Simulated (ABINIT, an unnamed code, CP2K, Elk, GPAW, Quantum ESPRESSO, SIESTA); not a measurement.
**One structure in several programs: CdTe (F-43m, 2 atoms in the cell)**

Self-consistent single point.

```
CELL_PARAMETERS angstrom
      0.00000     3.29196     3.29196
      3.29196     0.00000     3.29196
      3.29196     3.29196     0.00000
ATOMIC_POSITIONS crystal
  Cd 0.00000 0.00000 0.00000
  Te 0.25000 0.25000 0.25000
```

Shared settings, as the unnamed code writes them: kpoints.mp_grid.grid = 9 9 9; scf.occupations.method = fixed. Potentials and cutoffs stand in the table.

```json
[
 {"code": "ABINIT", "model": "PBEsol, PAW (JTH v2.0 PBE PAW, files made for PBE)", "pressure (GPa)": "-1.57", "gap on the mesh (eV)": "0.527", "cutoff": "40 Ry"},
 {"code": "Quantum ESPRESSO", "model": "PBEsol, SSSP 1.1.2 precision (PBE) pseudopotentials", "pressure (GPa)": "-1.67", "gap on the mesh (eV)": "0.543", "cutoff": "55 Ry"},
 {"code": "Elk", "model": "PBEsol, all-electron FP-LAPW, Elk's shipped species files, default APW+lo basis", "pressure (GPa)": "–", "gap on the mesh (eV)": "0.487", "cutoff": "default"},
 {"code": "GPAW", "model": "PBEsol, GPAW PAW datasets PBEsol (made by gpaw-setup)", "pressure (GPa)": "-1.99", "gap on the mesh (eV)": "0.524", "cutoff": "550 eV"},
 {"code": "CP2K", "model": "PBEsol, GPW, DZVP-MOLOPT-SR-GTH basis, GTH-PBE potentials (GTH_POTENTIALS)", "pressure (GPa)": "-0.53", "gap on the mesh (eV)": "0.550", "cutoff": "grid 500 Ry"},
 {"code": "unnamed code", "model": "PBEsol, default PAW files made with PBE", "pressure (GPa)": "-1.65", "gap on the mesh (eV)": "0.524", "cutoff": "420 eV"},
 {"code": "SIESTA", "model": "GGA PBEsol, numerical atomic orbitals TZP, PseudoDojo PBEsol standard norm-conserving potentials (rewritten from UPF to PSML)", "pressure (GPa)": "-3.68", "gap on the mesh (eV)": "0.640", "cutoff": "grid 400 Ry"}
]
```

A dash marks a value that a program does not give, or that is left out as unsure.

Gaps are read on the mesh.

On the unnamed code's run: spin-orbit coupling is off.

The spread over the programs that give each value: pressure within 3.15 GPa; gap on the mesh within 0.153 eV.

CP2K and SIESTA use small atom-centred bases, whose incompleteness enters pressures, forces and empty levels differently from a plane-wave cutoff. Elk treats all electrons, but the usual bases taken here (sphere radii, linearisation, local orbitals, empty states) were not tested for convergence, so the values are no reference for the others. The unnamed code's pressure is given at a fixed set of plane waves, as the other plane-wave codes print theirs. In the pressure, CP2K (by 1.13) and SIESTA (by 2.03) lie more than 1 GPa from the median of the plane-wave programs.

The starting cell comes from a database of computed structures (which also holds hypothetical and non-ambient phases and stackings), without a prior relaxation at this level. Its lattice was rescaled by a random factor within 2.5 % of one.

Left out of this page: FLEUR (with a known weakness of the program).

Keys are those of the unnamed code.
